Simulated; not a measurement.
Start of a relaxation of (Al,In)As alloy cell Al5In3As8 (zinc blende start), prepared with a machine-learned potential:

```xyz
16
Lattice="0.0027 5.9015 5.9017 5.9007 0.0026 5.9019 5.9008 5.9018 0.0025" Properties=species:S:1:pos:R:3 pbc="T T T"
Al    -0.0087    -0.0095     0.0361
Al     2.9494     2.9472    -0.0049
In     2.9329     0.0118     2.9559
Al     5.9033     2.9974     2.9643
Al    -0.0009     2.8995     2.9388
In     2.9711     5.8940     2.9576
In     2.9490     2.9653     5.9117
Al     5.9074     5.9101     5.8684
As     1.4004     1.5446     1.3884
As     4.4971     4.3414     1.4025
As     4.5867     1.4788     4.4289
As     7.3069     4.3567     4.5075
As     1.3021     4.4229     4.4130
As     4.4990     7.4504     4.5026
As     4.5916     4.4383     7.3809
As     7.2127     7.3782     7.3947
```

Method: PBE (plane waves to 420 eV, PAW). Scalar-relativistic, without spin–orbit coupling. Its k-point mesh 4×4×4, Fermi–Dirac width 0.01 eV.

Held fixed: nothing of the cell; free forces relaxed under 0.03 eV/Å.

Task: What does it relax into, and how much energy is released?

Result: The energy falls by 0.064 eV, and the end has space group I-4m2.

```xyz
16
Lattice="0.0001 5.8903 5.8900 5.8893 0.0002 5.8900 5.8892 5.8902 0.0002" Properties=species:S:1:pos:R:3 pbc="T T T"
Al    -0.0015    -0.0003     0.0065
Al     2.9434     2.9450     0.0005
In     2.9448     0.0009     2.9465
Al     5.8883     2.9506     2.9465
Al    -0.0009     2.9388     2.9456
In     2.9433     5.8896     2.9456
In     2.9422     2.9459     5.8917
Al     5.8877     5.8899     5.8856
As     1.4112     1.5339     1.4113
As     4.4759     4.3549     1.4116
As     4.5500     1.4744     4.4204
As     7.3004     4.3562     4.4803
As     1.3363     4.4171     4.4187
As     4.4759     7.4243     4.4802
As     4.5501     4.4169     7.3633
As     7.2256     7.3629     7.3633
```
